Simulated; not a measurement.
Cell and atoms of amorphous Si30C12N24:

```
C2N4Si5
1.0
    9.17733     0.00000     0.00000
    0.00000     9.17733     0.00000
    0.00000     0.00000     9.17733
Si C N
30 12 24
Direct
  0.89210   0.57537   0.78995
  0.01405   0.10034   0.37916
  0.34184   0.44003   0.32979
  0.64328   0.08087   0.64167
  0.93173   0.26609   0.67454
  0.22011   0.37238   0.74392
  0.40777   0.63047   0.63394
  0.64840   0.61518   0.29861
  0.23127   0.93818   0.66007
  0.72403   0.84752   0.17023
  0.48655   0.93917   0.08990
  0.73439   0.03283   0.34135
  0.90091   0.47410   0.08873
  0.90982   0.16617   0.06477
  0.23471   0.26529   0.14242
  0.10758   0.43050   0.50640
  0.18215   0.00709   0.98599
  0.69251   0.82175   0.75834
  0.94037   0.80466   0.49768
  0.71923   0.39511   0.84381
  0.59973   0.37664   0.14042
  0.28666   0.73218   0.10255
  0.85268   0.36752   0.37040
  0.94114   0.06229   0.81911
  0.39878   0.09001   0.40218
  0.19518   0.72269   0.41648
  0.38601   0.48643   0.94804
  0.97059   0.76651   0.12796
  0.62853   0.69338   0.97285
  0.66699   0.57599   0.55257
  0.38036   0.93000   0.27117
  0.20105   0.45566   0.18189
  0.40640   0.83817   0.65361
  0.00266   0.68683   0.33503
  0.43600   0.18952   0.94771
  0.72376   0.28861   0.66092
  0.58459   0.49154   0.96190
  0.99439   0.52094   0.36140
  0.04308   0.44117   0.22378
  0.90173   0.64161   0.97825
  0.28230   0.55465   0.48611
  0.26987   0.24482   0.61316
  0.84848   0.17439   0.26059
  0.33145   0.52108   0.77338
  0.34216   0.24324   0.30221
  0.11990   0.82548   0.55802
  0.28262   0.10581   0.56546
  0.03232   0.44270   0.70398
  0.44552   0.76919   0.01290
  0.12038   0.99032   0.80867
  0.81797   0.70165   0.63645
  0.54021   0.90874   0.68653
  0.49932   0.50268   0.25713
  0.71971   0.39125   0.53295
  0.37432   0.05616   0.98665
  0.13820   0.84488   0.07067
  0.10051   0.15325   0.07440
  0.75725   0.46718   0.22291
  0.31519   0.79891   0.28910
  0.98443   0.26387   0.48942
  0.78377   0.98798   0.74666
  0.25142   0.55494   0.06579
  0.58731   0.08885   0.45176
  0.33960   0.30000   0.97542
  0.84402   0.32499   0.97990
  0.87732   0.97591   0.45533
```

Computed with PBE, scalar-relativistic without spin-orbit coupling (plane waves to 420 eV, PAW). Neutral PBE cell, which sets pressure, energy and gap (the geometry was relaxed at the zone centre alone): sampling: a 2×2×2 Γ-centred mesh; Fermi-Dirac width 0.02 eV; no spin polarisation.

It comes from a melt-quench run on a machine-learned potential (CHGNet), relaxed afterwards by DFT. N atoms were pushed apart under 1.9 Å during the dynamics, to hinder bonds among them. The hot cell started wider than the set density and was brought back towards it in steps. It is the lowest in DFT energy of 2 quenches. It is a model cell: composition and starting density were chosen by hand, and all elements were melted together. No dispersion term was used. Its density started from a set value of 2.65 and ended at 2.84 g/cm³. The simulated quench (nominally 400 K/ps over its main leg) is rapid and tends to freeze in more defects than a deposited or slowly cooled glass has. One small periodic cell is one sample of the glass; other quenches scatter about these values. The volume was free in the relaxation, at fixed shape.

Question: Give the pressure, the energy against reference phases and the spacing of the highest filled and lowest empty levels.

Answer: 
The pressure on a 2×2×2 Γ-centred mesh comes out as 0.04 GPa. The largest force and stress component on that mesh (the relaxation ran on the zone centre alone) is 0.35 eV/Å and 3.1 GPa and the energy relative to beta Si3N4 + 6H silicon carbide (lowest mix at this level among the phases computed, not always the ambient ones) is 0.705 eV/atom. The gap on a 2×2×2 Γ-centred mesh (PBE) is within the smearing (under twice its width).

Question: At PBE and the zone centre, how localised are the states just below and above the Fermi level (participation number: the atoms over which a state spreads)?

Answer: The highest filled state is spread over 19.6 atoms' worth, largest on C33, with weights by element (charge in smoothed Voronoi cells) Si 0.40, C 0.31, N 0.29. The lowest empty state is spread over 23.0 atoms' worth, largest on C42, with weights by element (charge in smoothed Voronoi cells) Si 0.35, C 0.33, N 0.31.

On the 2×2×2 mesh the levels at the Fermi energy are partly filled, while at the zone centre alone a gap of 0.38 eV separates filled from empty levels. A closed spacing in one fast-quenched cell at PBE doesn't show the material to be a metal.

Cut-offs for bonds: Si-Si 2.60 Å, Si-C 2.19 Å, Si-N 2.18 Å, C-C 1.78 Å, C-N 1.68 Å, N-N 1.70 Å. Two cations that share two anions don't count as bonded, nor two that share one unless they lie closer than Si-Si 2.38 Å, Si-C 2.00 Å, C-C 1.63 Å.

A PBE run at the zone centre alone, started with 1 μB on atoms that lack a bond or may hold spare charge, lost its moments; other starts weren't tried.
